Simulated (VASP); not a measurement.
## InP: stress against strain

InP (zinc blende, F-43m, 26.410 Å³/atom and stress up to 0.07 GPa in the relaxed cell, cube axes along x, y and z) under a strain ε along a cube axis (axis z), the other axes held. PBE in VASP (plane waves, PAW), 480 eV, 10×10×10 Γ-centred mesh, Gaussian smearing 0.05 eV; ions are relaxed, or left where forces stay under 0.02 eV/Å, within the symmetry of each cell. Stress is positive for a compressed cell.

Here s stands for strain and y for stress zz.

| strain (%) | stress zz (GPa) |
|---|---|
| -3.00 | ? |
| -1.50 | 1.40 |
| -1.00 | 0.96 |
| -0.50 | 0.51 |
| 0.00 | 0.07 |
| 0.50 | -0.36 |
| 1.00 | -0.79 |
| 1.50 | -1.21 |

**Question.** Using a straight line, estimate the missing y at s = -3.00 from the other rows, showing the fit.

**Answer.** Means: s 0, y 0.083. About the means, the sum of products is -6.1000 and the sum of squares of s is 7.0000; the slope is their ratio. Least squares gives y = 0.083 - 0.8714·s. Residuals (row less fit): 0.010, 0.006, -0.009, -0.013, -0.007, -0.002, 0.014; standard error 0.011 (degrees of freedom: 5). The slope gives the elastic constant C11 = 87.1 ± 0.4 GPa (± standard error of the fit, which holds the terms cut off). At the withheld row, y = 0.083 - 0.8714 × (-3.0) = 2.697 GPa. The calculation gives 2.78 GPa, 0.083 GPa above the prediction (2.1 % of the range of y in the table). The row lies outside the fitted rows, so this is an extrapolation. From the scatter of the fitted rows alone, a prediction at this place has a standard error of 0.017 GPa, so the miss is 4.9 times that.

A polynomial of degree 2 through the 12 other runs of the series gives 2.78 there, so most of the miss is curvature that the fit leaves out. Rows are the converged runs of the series near zero and its far end, less any whose ions stayed unrelaxed beside relaxed ones; series whose fitted rows scatter by over a few per cent of the range, as at a crossing or softening among them, aren't shown in this form. Most that stay on the fit to the last digits aren't either.
